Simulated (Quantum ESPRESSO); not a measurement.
**Short convergence ladders for PtAl₂ (I4mm, 3 atoms in the cell)**

```xyz
3
Lattice="2.0958 -2.0958 2.9639 2.0958 2.0958 2.9639 -2.0958 -2.0958 2.9639" Properties=species:S:1:pos:R:3 pbc="T T T"
Al     0.0000    -2.0958     1.4819
Al     0.0000    -6.2873     4.4458
Pt     0.0354    -0.0354     0.0000
```

Base method: PBE, PSlibrary PAW (PBE) pseudopotentials (plane waves; Quantum ESPRESSO).

Base settings: ecutwfc = 45 Ry; ecutrho = 450 Ry; occupations = smearing; smearing = gaussian; degauss = 0.0073499 Ry; potentials = {Al: Al.pbe-n-kjpaw_psl.1.0.0.UPF, Pt: Pt.pbe-n-kjpaw_psl.1.0.0.UPF}; K_POINTS = automatic 5 5 5 0 0 0; conv_thr = 1e-10 Ry.

The count of work is k-points × plane waves × bands × iterations; it is no time. 

**Shifted k-point meshes**

On PtAl2 (I4mm, 3 atoms in the cell): the same crystal, turned and set in the face-centred cubic primitive vectors (0, 2.9639, 2.9639), (2.9639, 0, 2.9639) and (2.9639, 2.9639, 0) Å. The meshes divide the reciprocal vectors of this cell, not of the one printed above.

Only quantities that move along the ladder and can be compared are tabulated.

| K_POINTS | free energy less the last step's (meV/atom) | pressure (GPa) | largest difference of a force vector from the last step's (eV/Å) | count of work / last |
|---|---|---|---|---|
| automatic 2 2 2 1 1 1 | 109.25 | 3.39 | 0.051 | 0.0099 |
| automatic 4 4 4 1 1 1 | 6.77 | 1.24 | 0.009 | 0.066 |
| automatic 6 6 6 1 1 1 | 1.85 | 1.28 | 0.004 | 0.25 |
| automatic 8 8 8 1 1 1 | 1.58 | 1.33 | 0.000 | 0.52 |
| automatic 10 10 10 1 1 1 | 0.00 | 1.27 | 0.000 | 1.0 |

Coarsest K_POINTS that holds the forces within 0.02 eV/Å of the last step, with all finer ones: automatic 4 4 4 1 1 1, at 0.066 of the last step's count of work; the step before is off by 0.051 eV/Å.

Coarsest K_POINTS that holds the pressure within 1 GPa of the last step, with all finer ones: automatic 4 4 4 1 1 1, at 0.066 of the last step's count of work; the step before is off by 2.1 GPa.

Coarsest K_POINTS that holds the free energy within 5 meV/atom of the last step, with all finer ones: automatic 6 6 6 1 1 1, at 0.25 of the last step's count of work; the step before is off by 6.8 meV/atom.

**The k-point mesh at a smearing width of 0.3 eV**

In this ladder: degauss = 0.02205 Ry.

Only quantities that move along the ladder and can be compared are tabulated.

```tsv
K_POINTS	free energy less the last step's (meV/atom)	pressure (GPa)	largest difference of a force vector from the last step's (eV/Å)	count of work / last
automatic 4 4 4 0 0 0	1.41	1.84	0.012	0.048
automatic 6 6 6 0 0 0	-2.50	1.26	0.003	0.11
automatic 9 9 9 0 0 0	-1.51	1.30	0.002	0.24
automatic 15 15 15 0 0 0	0.00	1.33	0.000	1.0
```

Coarsest K_POINTS that holds the free energy within 2 meV/atom: not settled: the last two steps still differ by 1.5 meV/atom, over half the tolerance, so the ladder does not show it.

Coarsest K_POINTS that holds the pressure within 0.2 GPa of the last step, with all finer ones: automatic 6 6 6 0 0 0, at 0.11 of the last step's count of work; the step before is off by 0.51 GPa.

Coarsest K_POINTS that holds the forces within 0.01 eV/Å of the last step, with all finer ones: automatic 6 6 6 0 0 0, at 0.11 of the last step's count of work; the step before is off by 0.012 eV/Å.

On the base run: the starting cell has typed, rounded lattice constants, without a prior relaxation at this level. Its lattice was rescaled by up to half a per cent. The Pt atom was moved a little off its site on purpose, which lowers the symmetry of the cubic fluorite structure to I4mm. Spin polarisation is off.
